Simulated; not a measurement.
InHO₂ (space group Pnnm, No. 58; a cell from a computed database, its experimental status unchecked)

```xyz
8
Lattice="4.5668 0.0000 0.0000 0.0000 5.3503 0.0000 0.0000 0.0000 3.3284" Properties=species:S:1:pos:R:3 pbc="T T T"
In     2.2834     2.6751     1.6642
In     0.0000     0.0000     0.0000
H      2.2834     0.0000     1.6642
H      0.0000     2.6751     0.0000
O      1.2799     4.6569     1.6642
O      3.2870     0.6934     1.6642
O      3.5633     3.3685     0.0000
O      1.0035     1.9818     0.0000
```

Level of theory: plane-wave PAW DFT at the PBE level (unnamed code 420 eV), no SOC, earlier PAW set. Γ-centred 7×6×10 mesh, Fermi–Dirac width 0.05 eV.

The volume per atom comes out as 10.17 Å³, the density is 6.04 g/cm³ and the band gap comes out as 1.84 eV, direct at Γ. The lowest conduction-band minima above the VBM is Γ 1.84 eV and the total energy is -1687.289 eV/atom (σ→0; compares only within this code and set-up).

Stability against distortions was not tested.
